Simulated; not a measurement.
Start from GaN in the rock salt structure (space group Fm-3m, No. 225; a = 4.219 Å; a model cell). Axes: x, y, z lie along the cube axes.

One thing is altered: the cell is compressed by 1.13 % along x with no lateral relaxation; the atoms relax in the strained cell.

Levels (PAW): PBEsol (420 eV, scalar-relativistic without spin-orbit coupling); r2SCAN (500 eV, scalar-relativistic without spin-orbit coupling).

The geometry is relaxed with PBEsol.

| Property | Result |
|---|---|
| PBEsol lowest conduction level above the VBM at special points | M 0.55 eV; X 0.67 eV; Γ 2.41 eV; S 3.05 eV |
| PBEsol width of the top valence band | 4.80 eV |
| PBEsol electron mass | 0.45 mₑ along k, 0.18 mₑ across (at M) |

Task: Predict the lowest conduction level above the VBM at special points, width of the top valence band and electron mass from r2SCAN.

Result: The lowest conduction level above the VBM at special points becomes M 1.17 eV; X 1.28 eV; Γ 2.98 eV; S 3.69 eV (PBEsol: M 0.55 eV; X 0.67 eV; Γ 2.41 eV; S 3.05 eV); the width of the top valence band shrinks by 0.10 eV (4.80 eV → 4.70 eV); the electron mass becomes 0.44 mₑ along k, 0.20 mₑ across (at M) (PBEsol: 0.45 mₑ along k, 0.18 mₑ across (at M)).

Single points use the geometry relaxed with PBEsol. The levels and masses belong to the bands next to the band gap. Masses are band curvatures over ±0.01 Å⁻¹ around the edge. Along k means along the line from Γ to the band edge. No phonon test of stability was made. The base started in Pnma and relaxed to Fm-3m at this level. This is not the structure that GaN has at room temperature and ambient pressure. Labels are those of the standard path for the cell's own space group.
